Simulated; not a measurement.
Take SrO in the rock salt structure (space group Fm-3m, No. 225; a = 5.122 Å) as the base.

The values are results of PBEsol (plane waves to 420 eV, PAW, no SOC), not measurements.

Base values:

```
Quantity               Value
-------------------  -------
Smallest direct gap  3.26 eV
```

Perturbation: every lattice vector is stretched by 1.33 %; the atoms relax in the strained cell.

What happens to the energy relative to the base?

The energy goes up by 7.4 meV/atom.

What happens to the smallest direct gap?

The smallest direct gap increases by 0.051 eV (3.26 eV → 3.32 eV).

The fundamental gap is indirect (Γ to X) in both cells. Predict its mean deformation potential ΔEg/Δln V.

The mean deformation potential ΔEg/Δln V of the indirect gap is +0.6 eV.

Whether these cells are dynamically stable was not tested.

The program is a first-principles code.
